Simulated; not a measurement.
Band offset of SrTiO3/SrZrO3 (001) on KTaO3 by the potential line-up, from a (001) superlattice of 4 unit cells of SrTiO3 and 4 of SrZrO3 (both in the cubic perovskite type), in-plane lattice that of KTaO3; the cell holds Sr8O24Ti4Zr4 (SrZrO3 held in this type, which need not be the stable form; untilted and non-polar, as the cell's symmetry holds it, where a distortion can lie lower). Offsets are the edge of SrZrO3 less that of SrTiO3.

Levels used, each named beside its values: PBE (plane waves to 420 eV, PAW); HSE06 (plane waves to 420 eV, PAW). Geometries and values that name no level are of the first. Spin–orbit coupling is left out; the runs are not spin-polarised; PBE gaps are too small against experiment. Its k-point mesh 6×6×1, Fermi–Dirac width 0.01 eV. HSE06 ran on meshes of its own (4×4×1, 5×5×5); its edges and gaps are taken over the mesh and over extra points off it, mostly where PBE has its edges.

```tsv
quantity (eV)	SrTiO3	SrZrO3
valence edge over the bulk's mean potential (HSE06)	4.539	4.901
conduction edge over the same (HSE06)	7.699	9.731
```

In the superlattice the mean electrostatic potential energy in SrZrO3 lies -0.543 eV against that in SrTiO3 (PBE).

Work out the offsets and the type of alignment.

Valence: 4.901 − (4.539) + (-0.543) = -0.181 eV. Conduction: 9.731 − (7.699) + (-0.543) = +1.489 eV. The junction is type I (straddling).
